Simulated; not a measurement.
Take SrHg in the CsCl type structure (space group Pm-3m, No. 221) as the base.

```xyz
2
Lattice="3.9188 0.0000 0.0000 0.0000 3.9188 0.0000 0.0000 0.0000 3.9188" Properties=species:S:1:pos:R:3 pbc="T T T"
Sr     1.9594     1.9594     1.9594
Hg     0.0000     0.0000     0.0000
```

Level of theory: plane-wave PAW DFT at the PBEsol level (unnamed code 420 eV), no SOC.

For the base:

Pressure: 0.0 GPa
Band gap: zero

Perturbation: every lattice vector is stretched by 1.16 %, atoms relaxed at fixed cell.

**Question.** Estimate the effect on the pressure.

**Answer.** The pressure goes from zero to -1.0 GPa.

**Question.** What does the calculation give for the energy relative to the base after the change?

**Answer.** The energy rises by 3.6 meV/atom.

**Question.** Estimate the effect on the band gap.

**Answer.** The band gap is still zero.

The cells carry an imposed strain or load. Stability against distortions was not tested.
